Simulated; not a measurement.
The parent structure is InAs in the zinc blende structure (space group F-43m, No. 216; a = 6.1091 Å).

Structures relaxed with DFT with r2SCAN, PAW potentials and a 500 eV plane-wave cutoff, spin-orbit coupling left out.

Base:

Simulated powder pattern, Cu Kα, λ = 1.54184 Å (kinematic, ideal powder, no thermal factors, no anomalous dispersion; the 8 strongest lines at most, above 2 %, up to 2θ = 90°):

| 2θ (°) | I/Imax (%) | hkl |
|---|---|---|
| 25.25 | 100 | (111) |
| 29.24 | 4.1 | (200) |
| 41.82 | 74 | (220) |
| 49.48 | 47 | (311) |
| 60.63 | 12 | (400) |
| 66.74 | 19 | (331) |
| 76.37 | 24 | (422) |
| 81.95 | 14 | (511) |

Perturbation: full substitution In → Al; the structure is relaxed again.

After the change:

Simulated powder pattern, Cu Kα, λ = 1.54184 Å (kinematic, ideal powder, no thermal factors, no anomalous dispersion; the 8 strongest lines at most, above 2 %, up to 2θ = 90°):

```json
[
 {"2θ (°)": "27.20", "I/Imax (%)": "100", "hkl": "(111)"},
 {"2θ (°)": "31.51", "I/Imax (%)": "19", "hkl": "(200)"},
 {"2θ (°)": "45.17", "I/Imax (%)": "60", "hkl": "(220)"},
 {"2θ (°)": "53.53", "I/Imax (%)": "45", "hkl": "(311)"},
 {"2θ (°)": "65.79", "I/Imax (%)": "9.6", "hkl": "(400)"},
 {"2θ (°)": "72.57", "I/Imax (%)": "18", "hkl": "(331)"},
 {"2θ (°)": "83.39", "I/Imax (%)": "20", "hkl": "(422)"},
 {"2θ (°)": "89.74", "I/Imax (%)": "14", "hkl": "(511)"}
]
```

The indices refer to each structure's own conventional cell; one index is shown for lines that coincide.

Whether these cells are dynamically stable was not tested.
